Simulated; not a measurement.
We look at the energy to part H2C (P2₁/c) into free C2H4 molecules, per molecule. Reaction: 2 H2C (P2₁/c) → C2H4 (gas).

H2C (P2₁/c), 12 atoms in the cell; this is a structure built by hand that this text hasn't matched to a measured one, k-point mesh 8×8×6 on the run's own vectors.
```yaml
crystal:
  lattice:
    - [-3.97902, 0.00000, 0.06287]
    - [0.27513, 0.00000, 4.45252]
    - [0.00000, 6.51208, 0.00000]
  atoms:
    - { symbol: C, position: [0.04635, 0.11856, 0.94268] }
    - { symbol: C, position: [0.95365, 0.88144, 0.05732] }
    - { symbol: H, position: [0.88642, 0.20039, 0.82068] }
    - { symbol: H, position: [0.28657, 0.24128, 0.96609] }
    - { symbol: H, position: [0.11358, 0.79961, 0.17932] }
    - { symbol: H, position: [0.71343, 0.75872, 0.03391] }
    - { symbol: C, position: [0.45365, 0.38144, 0.44268] }
    - { symbol: C, position: [0.54635, 0.61856, 0.55732] }
    - { symbol: H, position: [0.61358, 0.29961, 0.32068] }
    - { symbol: H, position: [0.21343, 0.25872, 0.46609] }
    - { symbol: H, position: [0.38642, 0.70039, 0.67932] }
    - { symbol: H, position: [0.78657, 0.74128, 0.53391] }
```

An isolated C2H4 molecule (singlet) in a box of 11 × 13 × 14 Å.

Computed with an electronic-structure code (plane waves, PAW), the program's default PAW set, cutoff 420 eV, 500 eV for r2SCAN. The structures are at rest with PBE+D3(BJ); other levels are single points on them. HSE06 runs on coarser k-point meshes, mended by the PBE difference between the two meshes. Neutral cells; Fermi-Dirac smearing of at most 0.05 eV in the solids, energies taken to zero width. The lattices are those relaxed with PBE+D3(BJ), so at other levels the solids can be strained, which adds to the spread. A dispersion term (D3(BJ), or D4 for r2SCAN) was computed beside these levels and is taken off wherever the name lacks it. Nuclei at rest; no vibrational terms. Cells are local rest points, mostly with their start's symmetry.

Task: Estimate the value that PBE returns for this input.

Result: 0.02 eV, for 2 H2C (P2₁/c) → C2H4 (gas).

Task: How does the value move with the functional?

Result: 
```csv
Level,value (eV),less PBE
PBE+D3(BJ),0.27,0.25
r2SCAN+D4,0.25,0.23
HSE06,0.02,0.00
```

The levels shown span 0.25 eV, from PBE (0.02) to PBE+D3(BJ) (0.27).

The program is an electronic-structure code.
